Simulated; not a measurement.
Data:

```
TaS2
1.0
    3.30596     0.00000     0.00000
    1.65298     2.86305     0.00000
    0.00000     0.00000     6.00369
Ta S
1 2
Direct
  0.00000   0.00000   0.00000
  0.33333   0.33333   0.25734
  0.66667   0.66667   0.74266
```

No spin polarisation.

The values are results of r2SCAN+rVV10 (PAW, no SOC), not measurements. Settings: 20×20×10 k-points, 0.1 eV Fermi–Dirac smearing.

Q: Predict the pressure and band gap.

A: 
* **Pressure (mean of the normal stresses, compression positive)**: 2.8 GPa
* **Band gap**: zero

The cells carry an imposed strain or load. Whether these cells are dynamically stable was not tested. The final runs are not spin-polarised. The cell was made from TaS2 in the CdI2 type structure (space group P-3m1, No. 164; layered, stacked along the Cartesian z axis) by this change: biaxial strain −1.86 %, plane normal [001], relaxed out of plane.
